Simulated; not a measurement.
A run: a single point on HfO2 with a change (O → Cl), its geometry relaxed with PBEsol; plane-wave PAW DFT at the r2SCAN level (500 eV), spin-orbit coupling left out.

Input:

Input:
```yaml
crystal:
  lattice:
    - [0, 3.0935076621, 3.0935076621]
    - [3.0935076621, 0, 3.0935076621]
    - [3.0935076621, 3.0935076621, 0]
  atoms:
    - { symbol: Hf, position: [0, 0, 0], spin: 0.9 }
    - { symbol: Cl, position: [0.25, 0.25, 0.25], spin: 0 }
    - { symbol: Cl, position: [0.75, 0.75, 0.75], spin: 0 }
basis: { ecutwfc: 500, ecutrho_ratio: 4, xc_grid: 4, fft_grid_basis: typed }
kpoints: { mp_grid: { grid: [13, 13, 13] } }
hamiltonian:
  xc: r2scan
  dispersion: none
  pseudopotentials: { kind: paw }
magnetization: { spin_polarized: true }
scf: { occupations: { method: fermi_dirac, width: 0.05 } }
output: { forces: true, stress: true }
checkpoint: { write: state.ck, write_every: 1000 }
```

Output (explanatory and most iteration lines left out):

```
Pseudopotential: Hf, paw, valence charge 26
Pseudopotential: Cl, paw, valence charge 7
Crystal: 3 atoms, lattice volume = 59.208 Å³
Basis set: ecut = 500 eV, 1459 PW (Γ), exchange–correlation on 128×128×128 points (64 copies of the dense FFT grid, shifted against one another)
Bands: 25, of which v1, the nominal top of the filled ones, is band 20 counted from 1 (19 counted from 0)
Symmetry: 48 space group operations
Space group: Fm-3m (ITA 225), of the structure as read, at distance tolerance 3.9e-5 Å
k-points: 84 of 2197
Functional: x = r2scan, c = r2scan; τ floored in thin density (d = 2e-4 eV/Å³)
SCF iter   1: F=—  HF=-17905.839675 eV  |F-HF|=—  |Δ(HF+E_count)|=         —  Δρ=5.99e-2 (↑5.99e-2 ↓4.68e-2)  dr2=1.16e1  dr2_τ=1.27e-1  dr2_m=7.28e-2  M=1.155 μB ∫|m|=1.178 μB  β_m=1.00  ethr=3.10e-3  ⟨swp⟩=5.8  Hψ=16612  notcnv=0
spin=Collinear: Kerker preconditioning applied to the charge; magnetization (m = ρ↑ − ρ↓) channel mixes plain (no charge-response kernel on spin).
SCF iter   2: F=—  HF=-17904.703512 eV  |F-HF|=—  |Δ(HF+E_count)|=    1.14e0  Δρ=4.42e-2 (↑4.42e-2 ↓3.06e-2)  dr2=5.63e0  dr2_τ=2.29e-2  dr2_m=7.78e-2  M=1.815 μB ∫|m|=1.815 μB  β_m=0.35  ethr=3.10e-3  ⟨swp⟩=2.9  Hψ=9679  notcnv=0  κ⁻¹=1.0e0(r=1)
SCF 1 converged in 17 iterations: F = -17903.445410 eV  dr2 = 1.26e-9
SCF converged after 17 iterations
Magnetization: 1.9768 μB (20.9884 up, 19.0116 down)
Absolute magnetization: 2.0408 μB (∫|ρ↑−ρ↓|, with the PAW one-centre terms)
Free energy (F): -17903.445410 eV
Internal energy: -17903.442635 eV  (E = F + TS)
E sigma→0 (E₀):  -17903.444022 eV
Entropy (-TS):   -0.002774 eV (-0.925 meV/atom)
Fermi energy:    13.746999 eV
--- Forces (eV/Å), atoms counted from 1 ---
  atom   1  Hf    -0.00000000     0.00000000    -0.00000000
  atom   2  Cl    -0.00000000     0.00000000    -0.00000000
  atom   3  Cl    -0.00000000    -0.00000000     0.00000000
--- Stress (GPa, compression-positive) ---
        5.781959       0.000000      -0.000000
       -0.000000       5.781959      -0.000000
        0.000000      -0.000000       5.781959
  P = ⅓ Tr σ = 5.7820 GPa (57.820 kbar)
```

The magnetic state is the one reached from the starting moments; the real material's order can differ, and small cells can't hold many antiferromagnetic ones. Single points use the geometry relaxed with PBEsol. With Hf present, leaving out spin-orbit coupling can change the band edges. Whether these cells are dynamically stable was not tested. The cell was made from HfO2 by this change: O → Cl; the result is a hypothetical phase, not in the database extracts checked.
